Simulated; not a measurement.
## A self-consistent single point of PdIn (Pm-3m, 2 atoms in the cell) with the unnamed code

Computed with PBE, PAW files (plane waves; the unnamed code).

Input as run:

Unnamed-code input:
```yaml
crystal:
  lattice:
    - [3.250000, 0.000000, 0.000000]
    - [0.000000, 3.250000, 0.000000]
    - [0.000000, 0.000000, 3.250000]
  atoms:
    - { symbol: In, position: [0.500000, 0.500000, 0.500000] }
    - { symbol: Pd, position: [0.000000, 0.000000, 0.000000] }
basis:
  ecutwfc: 30.9 Ry
kpoints:
  mp_grid:
    grid: [8, 8, 8]
hamiltonian:
  xc: pbe
  pseudopotentials:
    paw: { folder: ./paw }
    kind: paw
scf:
  occupations:
    method: fermi_dirac
    width: 0.0073 Ry
output:
  forces: true
  eigenvalues: true
  stress: true
```

Output, abridged:

```
Pseudopotentials: kind: paw
Pseudopotential: In, paw, valence charge 13
Pseudopotential: Pd, paw, valence charge 18
Crystal: 2 atoms, lattice volume = 34.328 Å³
Basis set: ecut = 420.4159175005146 eV, 691 PW (Γ), exchange–correlation on 48×48×48 points (8 copies of the dense FFT grid, shifted against one another)
Bands: 20, of which v1, the nominal top of the filled ones, is band 16 counted from 1 (15 counted from 0)
Symmetry: 48 space group operations
Space group: Pm-3m (ITA 221), of the structure as read, at distance tolerance 3.3e-5 Å
k-points: 35 of 512
Initial density: superposition of atomic densities (chi_scale 0.1, normalization cell, long waves kept (reshape's long-wave potential 0.00 eV rms))
Initial wavefunctions: pseudopotential atomic-orbital guess
Eigensolver: davidson
Functional: x = pbe(κ = 0.804, μ = 0.2195149727645171), c = pbe(β = 0.06672455060314922)
SCF iter   1: F=—  HF=-12575.054209 eV  |F-HF|=—  |Δ(HF+E_count)|=         —  Δρ=1.95e-1  dr2=1.83e1  ethr=3.10e-3  ⟨swp⟩=5.6  Hψ=3222  notcnv=0
all-band conjugate gradients solve this SCF's bands
preconditioner: auto → none
SCF iter   2: F=—  HF=-12573.300635 eV  |F-HF|=—  |Δ(HF+E_count)|=    1.75e0  Δρ=1.24e-1  dr2=8.10e0  ethr=3.10e-3  ⟨swp⟩=2.0  Hψ=1271  notcnv=0
SCF iter   3: F=—  HF=-12571.804818 eV  |F-HF|=—  |Δ(HF+E_count)|=    1.50e0  Δρ=1.83e-2  dr2=1.77e-1  ethr=3.10e-3  ⟨swp⟩=3.1  Hψ=1212  notcnv=0  defer=1
SCF iter   4: F=—  HF=-12571.777448 eV  |F-HF|=—  |Δ(HF+E_count)|=   2.74e-2  Δρ=2.30e-3  dr2=1.41e-3  ethr=5.72e-4  ⟨swp⟩=2.0  Hψ=1153  notcnv=0  defer=4
SCF iter   5: F=—  HF=-12571.777378 eV  |F-HF|=—  |Δ(HF+E_count)|=   7.01e-5  Δρ=1.38e-3  dr2=7.00e-4  ethr=4.54e-6  ⟨swp⟩=2.0  Hψ=1093  notcnv=0  defer=4
SCF iter   6: F=—  HF=-12571.777124 eV  |F-HF|=—  |Δ(HF+E_count)|=   2.53e-4  Δρ=1.99e-4  dr2=2.40e-5  ethr=2.26e-6  ⟨swp⟩=2.0  Hψ=908  notcnv=0  defer=4
SCF iter   7: F=—  HF=-12571.777133 eV  |F-HF|=—  |Δ(HF+E_count)|=   8.50e-6  Δρ=2.64e-5  dr2=3.25e-7  ethr=7.74e-8  ⟨swp⟩=2.0  Hψ=879  notcnv=0  defer=4
SCF iter   8: F=-12571.777133 eV  HF=-12571.777133 eV  |F-HF|=1.05e-8  |Δ(HF+E_count)|=   1.89e-8  Δρ=4.68e-6  dr2=1.27e-8  ethr=3.23e-10  ⟨swp⟩=5.4  Hψ=2975  notcnv=0
SCF 1 converged in 8 iterations: F = -12571.777133 eV  dr2 = 1.27e-8
SCF converged after 8 iterations
Free energy (F): -12571.777133 eV
Harris-Foulkes:  -12571.777133 eV  (|F-HF|=1.05e-8)
Internal energy: -12571.752336 eV  (E = F + TS)
E sigma→0 (E₀):  -12571.764734 eV
Entropy (-TS):   -0.024797 eV (-12.398 meV/atom)
Fermi energy:    17.130492 eV
--- Per-component energies (eV) ---
  E_band       = -133.207645
  E_kinetic    = 671.876015
  E_local      = -2883.714820  (includes V_loc(G=0)·N_el)
  E_nonlocal   = 698.444340
  E_hartree    = 1177.006056
  E_xc         = -282.511622
  E_vxc        = -266.196769  (∫ρ·V_xc dr)
  E_paw        = -8022.649590  (= ΣΔE_a)
  E_vpaw       = -707.633662  (= ΣTr[D̂ρ^β])
  E_aug_tail   = 0.000393  (compensation charges beyond the density's cutoff)
  E_ewald      = -3930.203108
  E_smearing   = -0.024797  (= −TS)
  E_closure    = 0.000000  (closes the sum)
  Σ components = -12571.777133   (vs F -12571.777133, Δ=0.00e0)
--- Forces (eV/Å), atoms counted from 1 ---
  atom   1  In     0.00000000    -0.00000000     0.00000000
  atom   2  Pd    -0.00000000     0.00000000    -0.00000000
  max |Σ_I F_I| component: 2.72e-29 eV/Å
--- Stress (GPa, compression-positive) ---
        6.493294       0.000000       0.000000
        0.000000       6.493294       0.000000
        0.000000       0.000000       6.493294
  P = ⅓ Tr σ = 6.4933 GPa (64.933 kbar)
  The stress holds the Pulay correction. Without it, at fixed plane waves, as pw.x and ABINIT print it: P = 6.4400 GPa
--- Band table (eV; the first three rows and the last of 35) ---
  k-point 0: bands = ["-67.4150", "-33.1591", "-33.1591", "-33.1591", "2.1503", "2.1503", "2.5842", "2.5842", "2.5842", "6.9472", "13.2533", "13.2533", "14.8470", "14.8470", "14.8470", "21.4306", "21.4306", "21.4306", "26.8791", "27.8783"]
  k-point 1: bands = ["-67.4148", "-33.1642", "-33.1587", "-33.1587", "2.1596", "2.2049", "2.5679", "2.5679", "2.5894", "7.1997", "13.2544", "13.2905", "14.6627", "14.6627", "14.8352", "19.9279", "21.9314", "21.9314", "27.2622", "27.7790"]
  k-point 2: bands = ["-67.4142", "-33.1766", "-33.1579", "-33.1579", "2.1819", "2.3360", "2.5286", "2.5286", "2.6018", "7.9510", "13.2108", "13.2572", "14.2769", "14.2769", "14.8067", "17.6577", "23.2614", "23.2614", "27.3695", "27.5205"]
  k-point 34: bands = ["-67.4100", "-33.1877", "-33.1877", "-33.1877", "2.2982", "2.2982", "2.2982", "2.8093", "2.8093", "12.1734", "12.1734", "12.1734", "15.4790", "15.4790", "17.1879", "20.9934", "20.9934", "20.9934", "21.6459", "21.6459"]
```

The run converged in 8 iterations.

The starting cell has typed, rounded lattice constants, without a prior relaxation at this level. Spin polarisation is off. With a pressure of about 6 GPa the cell is away from its equilibrium volume at this level. The unnamed code's pressure includes its estimate of the finite-basis (Pulay) stress.
